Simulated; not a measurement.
The starting structures come from a database of crystals and need not be the phases stable at ambient conditions.

 Where the default PAW files enter, the runs use the earlier of the program's two default sets.

```xyz
6
Lattice="5.9366 0.0000 0.0000 0.0000 5.9366 0.0000 2.9683 -2.9683 4.7857" Properties=species:S:1:pos:R:3 pbc="T T T"
Ge     2.9683     0.0000     2.3928
Ge     0.0000     0.0000     0.0000
Se     4.3810     1.4842     3.5892
Se     4.4525     4.5239     1.1964
Se     7.4923    -1.4842     3.5892
Se     1.4842     1.4127     1.1964
```

Space group of this cell: I-42d. The cell is taken as given.

These are PBEsol (plane waves, PAW) values and carry that method's errors.

The current runs along the normal of the first two printed vectors; no spin-orbit coupling. Scaled by the factor s: both lengths across the current (ions clamped). Meshes 6×6×6 and 6×6 across the current in all rows.

| s | mean pressure (GPa) | band gap (eV) |
|---|---|---|
| 0.98 | 2.3 | 1.72 |
| 1.00 | -0.3 | 1.60 |
| 1.02 | -2.4 | ? |

Q: Take the slope of the band gap against ln s from the two given rows, extrapolate to s = 1.02, and say what the run there gives.

A: Slope = (1.72 − 1.60) / ln 0.98 = -5.94 eV. The line gives 1.60 + (-5.94) × ln 1.02 = 1.48 eV. The run gives 1.47 eV, about 0.01 eV under the line, which is no more than the rounding of the printed gaps can resolve.
